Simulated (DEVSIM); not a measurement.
System: Pt/ZrO2/n-GaSb capacitor, at 300 K.

Layer 1 from the left is ZrO2, thickness (nm) 3.20. Layer 2 from the left is GaSb, thickness (nm) 2300, Nd (cm⁻³) 6.7e16.

Metal gate on the left, work function 5.6 eV. Fixed charge at the semiconductor interface 1.9e11 cm⁻² (in units of +e); no interface traps.

The device is made up for the run: typed textbook-type constants, with dimensions and the other settings drawn at random. Values at 300 K.

ZrO2: gap (eV) 5.7, affinity (eV) 2.6, permittivity 25. GaSb: gap (eV) 0.726, affinity (eV) 4.06, permittivity 15.7, Nc (cm⁻³) 2.1e17, Nv (cm⁻³) 1.8e19.

Simulated with DEVSIM: 1D Poisson equation in equilibrium, Boltzmann statistics, complete ionisation; no quantum confinement or tunnelling. Metal contacts follow the ideal Schottky-Mott rule: no Fermi-level pinning, no interface dipoles.

What does the simulation give for the minimum of the low-frequency capacitance?

minimum of the low-frequency capacitance 0.133 μF/cm².
